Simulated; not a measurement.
Consider P (space group Cmce, No. 64; a = 3.323 Å, b = 10.186 Å, c = 4.158 Å; layered, stacked along the Cartesian y axis; relaxed with 0.1 eV smearing). Axes: x, y, z lie along a, b, c of the conventional cell.

All numbers come from plane-wave PAW DFT at the PBE-D3(BJ) level (unnamed code 420 eV), no spin-orbit coupling, earlier PAW set.

Modification: the cell is compressed by 2.24 % along y with no lateral relaxation; the atoms relax in the strained cell.

Predict the new stress and largest internal atomic displacement.

The stress (xx, yy, zz, yz, xz, xy; compression positive) amounts to (0.2, 1.9, 0.0, 0.0, 0.0, 0.0) GPa; the largest internal atomic displacement amounts to 0.020 Å.

Whether these cells are dynamically stable was not tested.
